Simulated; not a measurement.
**CdSe, response to strain**

Take CdSe in the zinc blende structure (space group F-43m, No. 216; a = 6.133 Å) as the base. Axes: x, y, z lie along the cube axes.

Strains are applied to the cell and any free atomic positions relax; under biaxial strain the out-of-plane vector relaxes too.

Computed with Kohn–Sham DFT with the r2SCAN functional, run with PAW and 500 eV plane waves, no spin-orbit coupling.

Notes on the quantities. in-plane stress: mean in-plane stress (compression positive).

```json
[
 {"variant": "base", "in-plane stress": "–", "electron mass": "0.093 mₑ (at Γ)", "out-of-plane strain": "–"},
 {"variant": "biaxial strain +0.42 %, plane normal [111], relaxed out of plane", "in-plane stress": "-0.4 GPa", "electron mass": "0.093 mₑ (at Γ)", "out-of-plane strain": "-0.36 %"},
 {"variant": "biaxial strain +0.83 %, plane normal [111], relaxed out of plane", "in-plane stress": "-0.7 GPa", "electron mass": "0.092 mₑ (at Γ)", "out-of-plane strain": "-0.73 %"},
 {"variant": "biaxial strain +1.25 %, plane normal [111], relaxed out of plane", "in-plane stress": "-1.0 GPa", "electron mass": "0.092 mₑ (at Γ)", "out-of-plane strain": "?"},
 {"variant": "biaxial strain +1.67 %, plane normal [111], relaxed out of plane", "in-plane stress": "?", "electron mass": "0.091 mₑ (at Γ)", "out-of-plane strain": "-1.46 %"},
 {"variant": "biaxial strain +2.08 %, plane normal [111], relaxed out of plane", "in-plane stress": "-1.7 GPa", "electron mass": "0.091 mₑ (at Γ)", "out-of-plane strain": "-1.83 %"}
]
```

Question: What belongs in the blanks?

Answer: 
- biaxial strain +1.25 %, plane normal [111], relaxed out of plane, out-of-plane strain: -1.10 %
- biaxial strain +1.67 %, plane normal [111], relaxed out of plane, in-plane stress: -1.4 GPa

The levels and masses belong to the bands next to the band gap. Masses are band curvatures over ±0.01 Å⁻¹ around the edge. No phonon test of stability was made.
